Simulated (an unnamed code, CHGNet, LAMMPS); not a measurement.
**Ge (P6₃/mmc, No. 194, 8 atoms in the cell; start mp-1091415; another form than the element's usual one): lattice parameter a by level of theory**

No measured value is used here.

| level (code) | value (Å) |
|---|---|
| CHGNet 0.3.0 | 4.052 |
| SNAP Ge_Zuo_JPCA2020.snap (LAMMPS) | 4.120 |
| LDA (unnamed code) | 3.965 |
| PBE (unnamed code) | 4.065 |
| PBEsol (unnamed code) | 4.004 |
| PBE-D3(BJ) (unnamed code) | [?] |
| r²SCAN (unnamed code) | 4.002 |
| r²SCAN+rVV10 (unnamed code) | [?] |

**Question.** Some entries are withheld; supply them.

**Answer.** 
- PBE-D3(BJ) (unnamed code), value (Å): 4.021
- r²SCAN+rVV10 (unnamed code), value (Å): 3.988

CHGNet 0.3.0, SNAP Ge_Zuo_JPCA2020.snap, LDA, PBE, PBEsol, PBE-D3(BJ): the relaxation could not lower the start's symmetry, so the cell can be a saddle point above a distorted one. Cutoffs differ between the levels. The unnamed code's density-functional and Hartree–Fock values are scalar-relativistic unless marked +SOC, with PAW data made under PBE.

Machine-learned potentials (CHGNet 0.3.0, SNAP Ge_Zuo_JPCA2020.snap) are trained on DFT data: a solid inside that data is no test of them.

A start named mp-… is a Materials Project structure, which need not be a measured phase.
